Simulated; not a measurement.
Terminations of the (111) surface of silicon (Si plane on top), measured from the surface 'F on every top atom'. Atoms come from or go to: Ag: fcc Ag, Al: fcc Al, Au: fcc Au, Bi: rhombohedral Bi, F: ½ F2(g), Ga: alpha gallium, In: tetragonal indium, Pb: fcc Pb, Si: silicon, Sn: beta tin. ΔE is the energy of forming the row's surface from that one (negative: more stable at these reservoirs); the vacuum level's shift is aligned on the shared bottom. No zero-point or thermal terms. These are constructed structures in small cells; real faces may alloy, dewet or reconstruct in larger ones, and not all known structures of the face are among them. Slabs of about 13 Å with all that they carry, Fermi-Dirac smearing of 0.025 eV. Bottom of the slabs: F caps. Relaxed from the named starts with such symmetry as they have, on meshes of like density; energies extrapolated to zero smearing; no spin-orbit coupling, no U. Spin-polarised runs, if any, are marked in brackets, and their order is one that fits the cell; the others ran without spin. Where a second, spin-polarised start was run, the lower counts. A dash marks a value that is undefined for that row (no clear gap, or no work function of a gapped slab) or was not read reliably on its mesh.

Computed with PBE (plane waves to 420 eV, PAW).

```
surface                                                                    atoms added per 1x1  ΔE per 1x1 (eV)  shift of the vacuum level (eV)  work function (eV)
-------------------------------------------------------------------------  -------------------  ---------------  ------------------------------  ------------------
full Bi adlayer on top sites [spin start, no net moment]                           +1 Bi, -1 F                …                           -2.53                   –
(√3x√3)R30° Au adatom at H3                                                    +0.333 Au, -1 F             4.68                           -1.58                4.88
(√3x√3)R30° Pb adatom at H3 [spin start, no net moment]                        -1 F, +0.333 Pb             4.38                           -2.59                3.86
(√3x√3)R30° In adatom at H3                                                    -1 F, +0.333 In             4.32                           -2.55                   –
(√3x√3)R30° In adatom at T4                                                    -1 F, +0.333 In             4.27                           -2.44                   –
(√3x√3)R30° Sn adatom at T4 [spin start, no net moment]                        -1 F, +0.333 Sn             4.24                           -2.19                4.16
(√3x√3)R30° Ag adatom at T4                                                    +0.333 Ag, -1 F             4.77                           -2.11                4.43
(√3x√3)R30° Ga adatom at T4                                                    -1 F, +0.333 Ga             4.26                           -2.20                   –
(√3x√3)R30° Ag adatom at H3                                                    +0.333 Ag, -1 F             4.77                           -1.96                4.52
2x2 Si adatom at T1                                                             -1 F, +0.25 Si             5.17                           -1.65                   –
(√3x√3)R30° Al adatom at T4                                                    +0.333 Al, -1 F             4.32                           -2.40                   –
2x2 cell from a buckled start (2 Si–Si bonds formed; 2 Si–Si bonds broke)                 -1 F             4.53                           -1.75                   –
```

Some entries are withheld; supply them.


- full Bi adlayer on top sites [spin start, no net moment], ΔE per 1x1 (eV): 3.89
